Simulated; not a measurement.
The reference is CdI₂ in the CdI2 type structure (space group P-3m1, No. 164; a = 4.242 Å, c = 6.825 Å; layered, stacked along the Cartesian z axis).

One thing is altered: a free-standing slab of 1 layer (3 atoms, 3 a layer) is cut normal to the stacking axis, with 15 Å of vacuum and the in-plane cell relaxed.

Levels (PAW): PBE-D3(BJ) (420 eV, scalar-relativistic without spin-orbit coupling); HSE06+SOC (420 eV, spin-orbit coupling included).

The geometry is relaxed with PBE-D3(BJ).

| Item | Result |
|---|---|
| PBE-D3(BJ) lowest conduction level above the VBM at special points | M 2.44 eV; Γ 2.88 eV; K 3.06 eV |

With HSE06+SOC at the same geometry, the lowest conduction level above the VBM at special points becomes M 3.05 eV; Γ 3.54 eV; K 3.71 eV (PBE-D3(BJ): M 2.44 eV; Γ 2.88 eV; K 3.06 eV); the valence-band top at Γ (three highest Kramers pairs, from the VBM) amounts to 0.00, -0.27, -0.66 eV.

Single points use the geometry relaxed with PBE-D3(BJ). HSE06 was sampled on its mesh, a few special points and the semilocal edge points, so its gap is an upper bound. Differences between runs with and without spin-orbit coupling are approximate. With I present, leaving out spin-orbit coupling can change the band edges. The levels and masses belong to the bands next to the band gap. Stability against distortions was not tested.
